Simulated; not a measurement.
The parent structure is KMgF₃ in the cubic perovskite structure (space group Pm-3m, No. 221; a = 4.0541 Å). Axes: x, y, z lie along the cube axes.

All numbers come from PBE (plane waves to 420 eV, PAW, scalar-relativistic without spin-orbit coupling).

Base values:

The band gap comes out as 6.96 eV. The pressure comes out as 0.01 GPa.

The change: tensor shear ε_xy = +2.00 % (engineering shear γ = 0.0400); the atoms relax in the strained cell.

How does this affect the energy relative to the base, band gap and pressure?

The energy grows by 2.9 meV/atom; the band gap falls by 0.02 eV, from 6.96 eV to 6.94 eV; the pressure (mean of the normal stresses, compression positive) hardly moves (0.01 GPa against 0.06 GPa).

Stability against distortions was not tested.

The program is an electronic-structure code.
